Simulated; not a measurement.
## Response to strain in CaF2

Consider CaF₂ in the fluorite structure (space group Fm-3m, No. 225).

```xyz
3
Lattice="0.0000 2.7102 2.7102 2.7102 0.0000 2.7102 2.7102 2.7102 0.0000" Properties=species:S:1:pos:R:3 pbc="T T T"
Ca     0.0000     0.0000     0.0000
F      4.0653     4.0653     4.0653
F      1.3551     1.3551     1.3551
```

Cartesian axes are those of the cell as printed.

Strains are applied to the cell and any free atomic positions relax; under biaxial strain the out-of-plane vector relaxes too.

Method: PBEsol (PAW, no spin-orbit coupling).

Notes on the quantities. pressure: mean of the normal stresses, compression positive; band gap: an upper bound: an edge found on the path is not a true extremum; the base alone.

| change | pressure | volume per atom | band gap |
|---|---|---|---|
| base | 0.00 GPa | 13.27 Å³ | 7.25 eV |
| biaxial strain +2.43 %, plane normal [001], relaxed out of plane | (withheld) | (withheld) | 6.87 eV |
| uniaxial strain ε_xx = −4.61 % | 4.55 GPa | 12.66 Å³ | 7.27 eV |
| uniaxial strain ε_xx = −2.60 % | 2.42 GPa | 12.93 Å³ | 7.28 eV |

Question: Fill in the withheld entries from the trend.

Answer: 
- biaxial strain +2.43 %, plane normal [001], relaxed out of plane, pressure: -2.81 GPa
- biaxial strain +2.43 %, plane normal [001], relaxed out of plane, volume per atom: 13.75 Å³

No phonon test of stability was made. The base started in Pca2_1 and relaxed to Fm-3m at this level.
